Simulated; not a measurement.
```yaml
crystal:
  lattice:
    - [3.99733, 0.00000, 0.00000]
    - [-1.99866, 3.46179, 0.00000]
    - [0.00000, 0.00000, 39.37476]
  atoms:
    - { symbol: Be, position: [0.00000, 0.00000, 0.00013] }
    - { symbol: Te, position: [0.00000, 0.00000, 0.06267] }
    - { symbol: Be, position: [0.66667, 0.33333, 0.08362] }
    - { symbol: Te, position: [0.66667, 0.33333, 0.14581] }
    - { symbol: Be, position: [0.33333, 0.66667, 0.16665] }
    - { symbol: Te, position: [0.33333, 0.66667, 0.22889] }
    - { symbol: Be, position: [0.00000, 0.00000, 0.24981] }
    - { symbol: Te, position: [0.00000, 0.00000, 0.31242] }
    - { symbol: Be, position: [0.33333, 0.66667, 0.33346] }
    - { symbol: Te, position: [0.33333, 0.66667, 0.39600] }
    - { symbol: Be, position: [0.00000, 0.00000, 0.41696] }
    - { symbol: Te, position: [0.00000, 0.00000, 0.47915] }
    - { symbol: Be, position: [0.66667, 0.33333, 0.49998] }
    - { symbol: Te, position: [0.66667, 0.33333, 0.56222] }
    - { symbol: Be, position: [0.33333, 0.66667, 0.58315] }
    - { symbol: Te, position: [0.33333, 0.66667, 0.64575] }
    - { symbol: Be, position: [0.66667, 0.33333, 0.66679] }
    - { symbol: Te, position: [0.66667, 0.33333, 0.72934] }
    - { symbol: Be, position: [0.33333, 0.66667, 0.75029] }
    - { symbol: Te, position: [0.33333, 0.66667, 0.81248] }
    - { symbol: Be, position: [0.00000, 0.00000, 0.83331] }
    - { symbol: Te, position: [0.00000, 0.00000, 0.89555] }
    - { symbol: Be, position: [0.66667, 0.33333, 0.91648] }
    - { symbol: Te, position: [0.66667, 0.33333, 0.97909] }
```

The numbers are results of PBE (plane waves to 420 eV, PAW), not measurements. Scalar-relativistic, without spin–orbit coupling; with elements this heavy it can move edges by tenths of an eV. Its k-point mesh 9×9×1, Fermi–Dirac width 0.01 eV.

Problem. Which polytype is this, and how does it compare with the cubic form?

Solution. BeTe 12R (hcch), stacking ACBABACBCBAC, hexagonality 50 %, space group R3m (a stacking that need not occur in nature); +2.3 meV/atom against 3C, layer spacing over a = 0.8209 (ideal 0.8165), PBE gap 2.18 eV.
